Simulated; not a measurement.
Consider TaO2 in the CdI2 type structure (space group P-3m1, No. 164; a = 2.9965 Å, c = 4.6412 Å; a hypothetical phase, not in the database extracts checked; layered, stacked along the Cartesian z axis).

Computed with an electronic-structure code, PBEsol-D3(BJ), PAW, cutoff 420 eV, no SOC.

Base values:

| Property | Value |
|---|---|
| Volume per atom | 12.03 Å³ |

Modification: the layers are restacked (two layers a cell, second shifted by a/√3 one way, start P-3m1; a/√3 is a third of the long diagonal of a hexagonal layer's cell, and shifts in brackets are in units of the in-plane vectors) and relaxed.

Starting cell:

```yaml
crystal:
  lattice:
    - [-1.49825, -2.59505, 0.00000]
    - [-1.49825, 2.59505, 0.00000]
    - [0.00000, 0.00000, -9.28234]
  atoms:
    - { symbol: O, position: [0.66667, 0.33333, 0.00000] }
    - { symbol: Ta, position: [0.00000, 0.00000, 0.87937] }
    - { symbol: O, position: [0.33333, 0.66667, 0.75874] }
    - { symbol: O, position: [0.00000, 0.00000, 0.50000] }
    - { symbol: Ta, position: [0.33333, 0.66667, 0.37937] }
    - { symbol: O, position: [0.66667, 0.33333, 0.25874] }
```

Question: Estimate the effect on the volume per atom.

Answer: The volume per atom rises by 0.46 Å³ to 12.49 Å³.

Stability against distortions was not tested. No Hubbard U is applied, and correlation can decide whether such a compound is a metal. All final runs are without spin polarisation. An odd electron count without spin: TaO2.
